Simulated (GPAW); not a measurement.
## One base run on ZnO (P6_3mc, 12 atoms in the cell) and variants with one or two settings moved

```
ZnO
1.0
    3.17189     0.00000     0.00000
   -1.58594     2.74694     0.00000
    0.00000     0.00000    15.56433
Zn O
6 6
Direct
  0.00000   0.00000   0.00000
  0.00000   0.00000   0.50000
  0.66667   0.33333   0.83325
  0.33333   0.66667   0.33325
  0.66667   0.33333   0.16650
  0.33333   0.66667   0.66650
  0.00000   0.00000   0.87460
  0.00000   0.00000   0.37460
  0.66667   0.33333   0.70785
  0.33333   0.66667   0.20785
  0.66667   0.33333   0.04150
  0.33333   0.66667   0.54150
```

Base run A: PBE, GPAW PAW datasets PBE (gpaw-data 1.0.1) (GPAW), self-consistent single point.

Its settings: mode = pw; ecut = 950 eV; xc = PBE; kpts = 5 5 1; mesh shift (steps) = 0 0 0; occupations.name = fermi-dirac; occupations.width = 0.05 eV; nbands = -18; convergence.forces = 0.001 eV/Å; symmetry.symmorphic = false; symmetry.tolerance = 0.0005; maxiter = 120.

The starting cell was generated: these elements placed on a structure prototype, without a prior relaxation; it need not be a known phase or ordering of this composition. Its lattice was rescaled by a random factor within 2.5 % of one.

ΔF is the free energy per atom less that of run A. A dash stands where there is no value to compare (another energy zero or no entropy term, no result, no spin, no clean gap, or a mesh too coarse for one). Absolute energies have different zeros for different potentials, functionals, Hubbard and dispersion terms and are not compared across them.

Run B samples the zone with a 2 × 2 × 1 mesh, far too coarse for so small a cell. The table counts the k-points left after symmetry reduction.

Runs:
- B: kpts: 5 5 1 → 2 2 1; nbands: -18 → -6; convergence.bands: default → -4
- C: ecut: 950 eV → 570 eV; nbands: -18 → -6; convergence.bands: default → -4
- D: xc: PBE → revPBE; nbands: -18 → -6; convergence.bands: default → -4; dispersion: default → d4; potentials: GPAW PAW datasets revPBE (gpaw-data 1.0.1) [revPBE-D4]
- E: nbands: -18 → -6; symmetry.symmorphic: false → default; symmetry.tolerance: 0.0005 → default; convergence.bands: default → -4; symmetry: default → off
- F: lattice scaled by 1.015
- G: nbands: -18 → -32; convergence.bands: default → -30
- H: nbands: -18 → -6; convergence.bands: default → -4
- I: nbands: -18 → -6; setups: default → {Zn: :d,5.0}; convergence.bands: default → -4 [PBE+U]
- J: nbands: -18 → -6; convergence.bands: default → -4; random: default → true
- K: nbands: -18 → -6; convergence.bands: default → -4; mixer.beta: default → 0.05; mixer.weight: default → 20
- L: xc: PBE → SCAN; nbands: -18 → -6; convergence.bands: default → -4 [SCAN]
- M: mode: pw → lcao; ecut: 950 eV → default; nbands: -18 → default; h: default → 0.2 Å; basis: default → sz(dzp) [PBE, LCAO sz(dzp)]

| run | ΔF (meV/atom) | largest force (eV/Å) | k-points |
|---|---|---|---|
| A | 0.00 | 0.106 | 5 |
| B | 193.3 | 0.271 | 2 |
| C | 71.2 | 0.110 | 5 |
| D | – | 0.107 | 5 |
| E | 0.00 | 0.104 | 25 |
| F | -31.6 | 0.088 | 5 |
| G | 0.00 | 0.104 | 5 |
| H | 0.00 | 0.104 | 5 |
| I | – | 0.089 | 5 |
| J | 0.00 | 0.104 | 5 |
| K | 0.00 | 0.105 | 5 |
| L | – | 0.142 | 5 |
| M | 1155.5 | 0.093 | 5 |

Run I against A: The largest force goes from 0.106 to 0.089 eV/Å.

Run C against A: The free energy rises by 71.2 meV/atom and the largest force goes from 0.106 to 0.110 eV/Å.
